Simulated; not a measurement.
# MgSe: response to strain

Consider MgSe in the rock salt structure (space group Fm-3m, No. 225; a = 5.508 Å). Axes: x, y, z lie along the cube axes.

Strains are applied to the cell and any free atomic positions relax; under biaxial strain the out-of-plane vector relaxes too.

The values are results of plane-wave PAW DFT at the PBE level (unnamed code 420 eV), no spin-orbit coupling, not measurements.

Candidates:
(a) biaxial strain +1.50 %, plane normal [001], relaxed out of plane
(b) biaxial strain −0.50 %, plane normal [001], relaxed out of plane
(c) biaxial strain −3.00 %, plane normal [001], relaxed out of plane
(d) biaxial strain +2.00 %, plane normal [001], relaxed out of plane
(e) biaxial strain +3.00 %, plane normal [001], relaxed out of plane

Notes on the quantities. in-plane stress: mean in-plane stress (compression positive).

Order them by in-plane stress, lowest first.

(e) biaxial strain +3.00 %, plane normal [001], relaxed out of plane (-3.1 GPa), (d) biaxial strain +2.00 %, plane normal [001], relaxed out of plane (-2.2 GPa), (a) biaxial strain +1.50 %, plane normal [001], relaxed out of plane (-1.7 GPa), (b) biaxial strain −0.50 %, plane normal [001], relaxed out of plane (+0.7 GPa), (c) biaxial strain −3.00 %, plane normal [001], relaxed out of plane (+4.7 GPa)

Stability against distortions was not tested.
